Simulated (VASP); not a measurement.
## CaB6: transverse stress against strain

CaB6 (cab6, Pm-3m, 10.194 Å³/atom and stress up to 0.11 GPa in the relaxed cell, cube axes along x, y and z) under an equal strain ε along x and y, with z held. PBE in VASP (plane waves, PAW), 600 eV, 8×8×8 Γ-centred mesh, Gaussian smearing 0.05 eV; ions are relaxed, or left where forces stay under 0.02 eV/Å, within the symmetry of each cell. Stress is positive for a compressed cell.

Here s stands for strain and y for stress zz.

| strain (%) | stress zz (GPa) |
|---|---|
| -3.00 | ? |
| -1.50 | 0.44 |
| -1.00 | 0.32 |
| -0.50 | 0.20 |
| 0.00 | 0.11 |
| 0.50 | 0.00 |
| 1.00 | -0.10 |
| 1.50 | -0.18 |

Taking a straight line for y over the 7 complete rows: Means: s 0, y 0.113. About the means, the sum of products is -1.4500 and the sum of squares of s is 7.0000; the slope is their ratio. Least squares gives y = 0.113 - 0.2071·s. Residuals (row less fit): 0.016, 0.000, -0.017, -0.003, -0.009, -0.006, 0.018; standard error 0.014 (degrees of freedom: 5). The slope gives the elastic constant 2C12 = 20.7 ± 0.5 GPa (± standard error of the fit, which holds the terms cut off).

Predict the withheld y at s = -3.00 from the fit, and compare with the calculation.

y = 0.113 - 0.2071 × (-3.0) = 0.734 GPa. The calculation gives 0.78 GPa, 0.046 GPa above the prediction (4.8 % of the range of y in the table). The row lies outside the fitted rows, so this is an extrapolation. From the scatter of the fitted rows alone, a prediction at this place has a standard error of 0.022 GPa, so the miss is 2.1 times that.

A polynomial of degree 2 through the 12 other runs of the series gives 0.82 there. This level leaves no gap over 0.05 eV at strain -3.00, -1.50, -1.00, -0.50, 0.50, 1.00, 1.50 %. Rows are the converged runs of the series near zero and its far end, less any whose ions stayed unrelaxed beside relaxed ones; series whose fitted rows scatter by over a few per cent of the range, as at a crossing or softening among them, aren't shown in this form. Most that stay on the fit to the last digits aren't either.
